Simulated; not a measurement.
## Point defect Ru vacancy + Os on the Ru site in hcp Ru

These are PBE, PAW (plane waves to 420 eV) values and carry that method's errors. Cell and caveats: 48-site cell; 4×4×4 shifted k-points; start: the Ru site; Ru 2.66 Å away; energies good to tenths of an eV; the relaxation kept the symmetry of the starting site; relaxed from one start, so a lower configuration may exist; flagged in the runs: a host that isn't quite at rest in this cell.

Neighbours after relaxation, in Å: of the emptied site: Ru 2.63, Ru 2.63, Ru 2.63, Ru 2.63, Ru 2.63, Os 2.63, Ru 2.70, Ru 2.70 (the shell may go on); of the Os atom: Ru 2.65, Ru 2.65, Ru 2.65, Ru 2.65, Ru 2.65, Ru 2.67, Ru 2.67, Ru 2.71 (the shell may go on).

Formation energies E_f are those of the neutral cell. Chemical conditions: host crystal and elements as references (Δμ(Ru) = 0.00 eV, Δμ(Os) = 0.00 eV; Os taken from its element, since no compound that bounds it was computed at this level; only phases computed here count, gases as isolated molecules at 0 K). Reference phases: Os: hcp Os, Ru: hcp Ru.

The name describes the start; the neighbours show where the atoms ended.

```csv
charge,moment (μB),largest move off a lattice site (Å),"E_f, host crystal and elements as references (eV)"
0,not spin-polarised,0.04,2.75
```

Flagged in the runs: a host that isn't quite at rest in this cell.

All states together cost very roughly 21 core-minutes.
